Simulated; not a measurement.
A geometry from early in the relaxation of H2O on the 1x1 (0001) surface of hcp Co, ferromagnetic, one in a 2x2 cell, started at the site 'hollow Co-Co-Co'.

```yaml
crystal:
  lattice:
    - [4.98583, 0.00000, 0.00000]
    - [-2.49292, 4.31786, 0.00000]
    - [0.00000, 0.00000, 25.50000]
  atoms:
    - { symbol: Co, position: [0.33333, 0.16667, 0.38286] }
    - { symbol: Co, position: [0.33333, 0.66667, 0.38286] }
    - { symbol: Co, position: [0.83333, 0.16667, 0.38286] }
    - { symbol: Co, position: [0.83333, 0.66667, 0.38286] }
    - { symbol: Co, position: [0.16667, 0.33333, 0.45946] }
    - { symbol: Co, position: [0.16667, 0.83333, 0.45946] }
    - { symbol: Co, position: [0.66667, 0.33333, 0.45946] }
    - { symbol: Co, position: [0.66667, 0.83333, 0.45946] }
    - { symbol: Co, position: [0.33428, 0.16763, 0.54051] }
    - { symbol: Co, position: [0.33378, 0.66780, 0.53982] }
    - { symbol: Co, position: [0.83309, 0.16759, 0.54012] }
    - { symbol: Co, position: [0.83305, 0.66681, 0.54007] }
    - { symbol: Co, position: [0.16790, 0.33456, 0.61595] }
    - { symbol: Co, position: [0.16706, 0.83547, 0.61620] }
    - { symbol: Co, position: [0.66751, 0.33563, 0.61760] }
    - { symbol: Co, position: [0.66710, 0.83502, 0.61569] }
    - { symbol: O, position: [0.98985, 0.48404, 0.70621] }
    - { symbol: H, position: [0.20133, 0.66982, 0.70735] }
    - { symbol: H, position: [0.03197, 0.30858, 0.70646] }
```

Set-up: 19 atoms, 6.0 Å thick at the start under the adsorbate (thin: gaps and levels are the slab's own); mesh 7x7x1; 0.1 eV smearing; dipole correction on; one frame; no symmetry held; spin-polarised, no spin-orbit, no U, no dispersion correction.

Question: Which of the free atoms feel forces over three tenths of the largest in PBE, and what are they? Held atoms (counted from 1): 1, 2, 3, 4, 5, 6, 7, 8.

Answer: 

```
atom  Fx (eV/Å)     Fy     Fz
----  ---------  -----  -----
O17        0.69   0.00   0.45
H18       -0.36  -0.49  -0.01
H19       -0.38   0.38   0.06
```
